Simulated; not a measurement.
**PbF₄ (I4/mmm, No. 139)**

Method: PBE-D3(BJ) (PAW).

Settings: plane-wave cutoff 500 eV, scalar-relativistic PAW data made under PBE.

Cell: relaxed at this level.

```
Item                                 Value
---------------------------  -------------
equilibrium volume per atom  15.60 Å³/atom
lattice parameter a                4.355 Å
c axis length                      8.227 Å
```

Note: the volume lies 8 % above that of the published cell.

Spin–orbit coupling is not included; it can shift volumes and moduli of such heavy elements.

Static lattice: no zero-point or thermal effects.

The result took very roughly 90 core-seconds.
